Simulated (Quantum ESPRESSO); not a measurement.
Checking a run of Quantum ESPRESSO on CuS (F-43m, 2 atoms in the cell). The aim is a self-consistent single point with DFT, PBEsol, plane waves, GBRV 1.5 ultrasoft (PBESOL) pseudopotentials.

This input was run:

```fortran
&CONTROL
    calculation = 'scf'
    prefix = 'scf'
    outdir = './out'
    pseudo_dir = './'
    tprnfor = .true.
    tstress = .true.
/
&SYSTEM
    ibrav = 2
    celldm(1) = 9.7511001866
    nat = 2
    ntyp = 2
    ecutwfc = 7.5
    ecutrho = 60
    occupations = 'smearing'
    smearing = 'mp'
    degauss = 0.0036749
/
&ELECTRONS
    conv_thr = 1.0d-10
/
ATOMIC_SPECIES
Cu    63.5460  cu_pbesol_v1.2.uspp.F.UPF
S     32.0600  s_pbesol_v1.4.uspp.F.UPF
ATOMIC_POSITIONS {crystal}
Cu    0.2500000000    0.2500000000    0.2500000000
S     0.0000000000    0.0000000000    0.0000000000
K_POINTS {automatic}
11 11 11  1 1 1
```

The program printed (abridged):

```
     G-vector sticks info
     --------------------
     sticks:   dense  smooth     PW     G-vecs:    dense   smooth      PW
     Sum         199      97     43                 1837      645     181

     bravais-lattice index     =            2
     lattice parameter (alat)  =       9.7511  a.u.
   [... lines left out ...]
     Pseudo is Ultrasoft + core correction, Zval =  6.0
     Using radial grid of  907 points,  6 beta functions with:
     Q(r) pseudized with  8 coefficients,  rinner =    1.300   1.300   1.300
                                                       1.300   1.300

     atomic species   valence    mass     pseudopotential
     Cu               19.00    63.54600     Cu( 1.00)
     S                 6.00    32.06000     S ( 1.00)

     24 Sym. Ops. (no inversion) found

   Cartesian axes

     site n.     atom                  positions (alat units)
         1        Cu     tau(   1) = (  -0.2500000   0.2500000   0.2500000  )
         2        S      tau(   2) = (   0.0000000   0.0000000   0.0000000  )

     number of k points=   146  Methfessel-Paxton smearing, width (Ry)=  0.0037

     Number of k-points >= 100: set verbosity='high' to print them.

     Dense  grid:     1837 G-vectors     FFT dimensions: (  18,  18,  18)

     Smooth grid:      645 G-vectors     FFT dimensions: (  15,  15,  15)

     Initial potential from superposition of free atoms

     starting charge      24.0000, renormalised to      25.0000

     negative rho (up, down):  1.537E-02 0.000E+00
     Self-consistent Calculation

     iteration #  1     ecut=     7.50 Ry     beta= 0.70

     total energy              =    -304.16329523 Ry
     estimated scf accuracy    <     112.78426631 Ry

     iteration #  2     ecut=     7.50 Ry     beta= 0.70

     total energy              =    -308.68974205 Ry
     estimated scf accuracy    <      11.76041251 Ry

     iteration #  3     ecut=     7.50 Ry     beta= 0.70

     total energy              =    -309.21283506 Ry
     estimated scf accuracy    <       1.96820181 Ry

   [... 6 blocks of this kind left out ...]

     iteration # 10     ecut=     7.50 Ry     beta= 0.70

     total energy              =    -309.71836251 Ry
     estimated scf accuracy    <          3.5E-10 Ry

     iteration # 11     ecut=     7.50 Ry     beta= 0.70
     End of self-consistent calculation

     Number of k-points >= 100: set verbosity='high' to print the bands.

     the Fermi energy is    16.7925 ev

!    total energy              =    -309.71836251 Ry
     estimated scf accuracy    <          6.2E-12 Ry
     smearing contrib. (-TS)   =       0.00003359 Ry
     internal energy E=F+TS    =    -309.71839610 Ry

     convergence has been achieved in  11 iterations

     Forces acting on atoms (cartesian axes, Ry/au):

     atom    1 type  1   force =     0.00000000    0.00000000    0.00000000
     atom    2 type  2   force =     0.00000000    0.00000000    0.00000000

     Total force =     0.000000     Total SCF correction =     0.000000

          total   stress  (Ry/bohr**3)                   (kbar)     P=   -59180.66
  -0.40230192   0.00000000   0.00000000       -59180.66        0.00        0.00
   0.00000000  -0.40230192   0.00000000            0.00   -59180.66        0.00
   0.00000000  -0.00000000  -0.40230192            0.00       -0.00   -59180.66

   JOB DONE.
```

**Question.** Is this run sound? If not, what is wrong?

**Answer.** The run is not sound. The fault is a basis or grid far too coarse for these potentials. The error of an incomplete plane-wave basis or grid does not cancel at such settings. To fix it, restore the cutoff that the potentials need and check convergence. The run converged in 11 iterations without an error; against the sound input the free energy rises by 802 eV/atom and the pressure goes from -2.30 to -5918 GPa.

An input that runs soundly differs in these lines (not the only fix; some lines may just follow from the change or write a value another way):
```diff
-    ecutwfc = 7.5
-    ecutrho = 60
+    ecutwfc = 50
+    ecutrho = 400
```

With that input, the run converged in 26 iterations: free energy E − TS -5817.1772 eV; Fermi level (on the code's own zero) 8.16 eV; pressure -2.30 GPa (DFT, PBEsol, plane waves, GBRV 1.5 ultrasoft (PBESOL) pseudopotentials).

On the sound input: the starting cell comes from a database of computed structures (which also holds hypothetical and non-ambient phases and stackings), without a prior relaxation at this level. Spin polarisation is off; with an odd number of electrons in the cell that forces a metal, and a magnetic state may lie lower.
